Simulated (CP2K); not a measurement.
**Several settings converged on BAs (R3m, 2 atoms in the cell)**

```xyz
2
Lattice="3.3698 0.0000 0.0000 1.6849 2.9184 0.0000 1.6849 0.9728 2.7515" Properties=species:S:1:pos:R:3 pbc="T T T"
B      0.0408     0.0236     0.0167
As     1.6849     0.9728     0.6879
```

Base method: CP2K with PBE, GPW, DZVP-MOLOPT-PBE-GTH basis, GTH-PBE potentials (POTENTIAL_UZH).

Base settings: CUTOFF = 400 Ry; REL_CUTOFF = 60 Ry; SMEAR/METHOD = FERMI_DIRAC; ELECTRONIC_TEMPERATURE = 232.09 K; KPOINTS/SCHEME = MONKHORST-PACK 3 3 3; XC_FUNCTIONAL = PBE; B/BASIS_SET = DZVP-MOLOPT-PBE-GTH-q3; B/POTENTIAL = GTH-PBE-q3; As/BASIS_SET = DZVP-MOLOPT-PBE-GTH-q5; As/POTENTIAL = GTH-PBE-q5.

**The setting basis**

Level: DFT PBE, GPW, GTH-PBE potentials (from POTENTIAL_UZH with the MOLOPT-PBE-GTH sets, from GTH_POTENTIALS with the MOLOPT-SR-GTH sets).

Moved along: B/BASIS_SET, As/BASIS_SET.

The second cell is the first with its lattice scaled by 0.98.

The mesh stays at the base's, so the ladder's end is converged at best in this setting alone.

The sets are ordered by size and need not be nested.

Only quantities that move along the ladder and can be compared are tabulated; the gap is left out on so coarse a mesh.

| basis (functions) | energy of the compressed cell less the first (meV/atom) | pressure (GPa) | largest difference of a force vector from the last step's (eV/Å) |
|---|---|---|---|
| SZV-MOLOPT-SR-GTH (8) | 92.35 | 13.08 | 0.267 |
| DZVP-MOLOPT-SR-GTH (26) | 61.01 | 7.34 | 0.021 |
| DZVP-MOLOPT-PBE-GTH-q3; DZVP-MOLOPT-PBE-GTH-q5 (26) | 62.40 | 7.57 | 0.020 |
| TZVP-MOLOPT-SR-GTH (34) | 59.31 | 7.02 | 0.012 |
| TZVP-MOLOPT-PBE-GTH-q3; TZVP-MOLOPT-PBE-GTH-q5 (34) | 60.78 | 7.28 | 0.015 |
| TZV2P-MOLOPT-SR-GTH (44) | 59.61 | 7.09 | 0.008 |
| TZV2P-MOLOPT-PBE-GTH-q3; TZV2P-MOLOPT-PBE-GTH-q5 (58) | 56.78 | 6.50 | 0.000 |

Coarsest basis (functions) that holds the forces within 0.01 eV/Å: not settled: the last two steps still differ by 0.008 eV/Å, over half the tolerance, so the ladder does not show it.

Coarsest basis (functions) that holds the energy of the compressed cell less the first within 2 meV/atom: not settled: the last two steps still differ by 2.8 meV/atom, over half the tolerance, so the ladder does not show it.

Coarsest basis (functions) that holds the pressure within 0.2 GPa: not settled: the last two steps still differ by 0.58 GPa, over half the tolerance, so the ladder does not show it.

**The setting rel cutoff**

The second cell is the first with its lattice scaled by 0.98.

The mesh stays at the base's, so the ladder's end is converged at best in this setting alone.

Only quantities that move along the ladder and can be compared are tabulated; the gap is left out on so coarse a mesh.

```tsv
REL_CUTOFF	free energy less the last step's (meV/atom)	energy of the compressed cell less the first (meV/atom)	pressure (GPa)	largest difference of a force vector from the last step's (eV/Å)
10 Ry	-55.64	74.46	10.23	0.028
20 Ry	-1.14	62.67	7.62	0.001
30 Ry	-0.03	62.41	7.57	0.000
40 Ry	-0.03	62.41	7.57	0.000
100 Ry	0.00	62.40	7.57	0.000
```

Coarsest REL_CUTOFF that holds the free energy within 5 meV/atom of the last step, with all finer ones: 20 Ry; the step before is off by 56 meV/atom.

Coarsest REL_CUTOFF that holds the energy of the compressed cell less the first within 0.5 meV/atom of the last step, with all finer ones: 20 Ry; the step before is off by 12 meV/atom.

Coarsest REL_CUTOFF that holds the forces within 0.02 eV/Å of the last step, with all finer ones: 20 Ry; the step before is off by 0.028 eV/Å.

The energy difference between the two cells stays within 1 meV/atom of the last step's from 20 Ry on, the total only from 30 Ry on: much of the error is common to both cells and cancels.

On the base run: the starting cell has typed, rounded lattice constants, without a prior relaxation at this level. Its lattice was rescaled by up to half a per cent. One atom was moved a little off its site on purpose. Values carry the incompleteness of an atom-centred basis. In the base run, with a pressure of about 8 GPa the cell is away from its equilibrium volume at this level. In the base run, forces exceed 1 eV/Å.

Left out of this page: 2 runs of the series failed or unconverged; 2 runs of the series outside the window shown, repeating another row's setting, or not comparable.
